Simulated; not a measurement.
Strongest site found for several adsorbates on fcc Cu (100).

Level of theory: PBE (plane waves to 420 eV, PAW).

Counted are starts at which the adsorbate stayed whole and on top. Thin slabs; no dispersion, zero-point or thermal terms; negative values mean more stable than the clean slab and the listed reference, so an atom with a positive value against its own solid can still be firmly bonded to the surface.

```csv
"adsorbate, area an adsorbate",reference,bonded to,E_ads (eV),shortest bond to the host (Å)
"C, 26 Å²",an atom of graphite,5 Cu,1.53,1.90
"CH3, 26 Å²",CH4(g) − ½ H2(g),2 Cu,?,2.08
"Si, 26 Å²",an atom of silicon,4 Cu,0.00,2.31
"F, 7 Å²",½ F2(g),4 Cu,?,2.13
"H2O, 26 Å²",H2O(g),Cu,?,?
"Ru, 26 Å²",an atom of hcp Ru,4 Cu,2.98,2.45
"Ni, 26 Å²","an atom of fcc Ni, ferromagnetic",4 Cu,1.22,2.36
"Cu, 7 Å²",an atom of fcc Cu,4 Cu,-0.02,2.53
```

Question: What belongs in the gaps?

Answer: 
- CH3, 26 Å², E_ads (eV): 1.00
- F, 7 Å², E_ads (eV): -2.30
- H2O, 26 Å², E_ads (eV): -0.20
- H2O, 26 Å², shortest bond to the host (Å): 2.35
